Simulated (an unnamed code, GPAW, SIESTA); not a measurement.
## MoS2 (P6_3/mmc, 6 atoms in the cell) computed with different codes at matched settings

Relaxation of cell and atoms.

```
CELL_PARAMETERS angstrom
      3.21028     0.00000     0.00000
     -1.60514     2.78018     0.00000
      0.00000     0.00000    13.28118
ATOMIC_POSITIONS crystal
  Mo 0.00000 0.00000 0.25000
  Mo 0.00000 0.00000 0.75000
  S  0.33333 0.66667 0.36774
  S  0.66667 0.33333 0.63226
  S  0.66667 0.33333 0.86774
  S  0.33333 0.66667 0.13226
```

Shared settings, as the unnamed code writes them: kpoints.mp_grid.grid = 6 6 2; scf.occupations.method = fixed. Potentials and cutoffs stand in the table.

```tsv
code	model	final volume (Å³/atom)	gap on the mesh (eV)	cutoff
unnamed code	PBE, default PAW files	22.08	1.474	420 eV
SIESTA	GGA PBE, numerical atomic orbitals DZP, PseudoDojo PBE standard norm-conserving potentials (rewritten from UPF to PSML)	19.09	1.202	grid 300 Ry
GPAW	PBE, GPAW PAW datasets PBE (gpaw-data 1.0.1)	19.51	1.206	600 eV
```

Gaps are read on the mesh.

The spread over the programs that give each value: final volume within 2.99 Å³/atom; gap on the mesh within 0.272 eV. Nearly all of the volume spread is the spacing between the layers, which PBE without a dispersion correction hardly binds: c ends at 15.08 Å in the unnamed code, 13.33 Å in GPAW and 13.06 Å in SIESTA, while a is 3.18 Å in all three. GPAW's relaxation stopped at a loose threshold (0.05 eV/Å) with a stress of 0.4 GPa left along c, so its volume is not a converged minimum. The gaps belong to these different spacings and don't compare the codes at one structure.

SIESTA uses small atom-centred bases, whose incompleteness enters pressures, forces and empty levels differently from a plane-wave cutoff. Basis-set superposition in such a basis also pulls weakly bound layers together, so SIESTA's short c shouldn't be read as PBE's own layer spacing. The programs treat the finite-basis stress differently while the cell relaxes: the unnamed code adds an estimate of it.

The stacking isn't that of natural 2H molybdenite, though the space group is the same: here the Mo atoms of neighbouring layers lie above one another, while in the mineral Mo lies above S. The starting cell comes from a database of computed structures, without a prior relaxation at this level. Its lattice was rescaled by a random factor within 2.5 % of one.

Keys are those of the unnamed code.
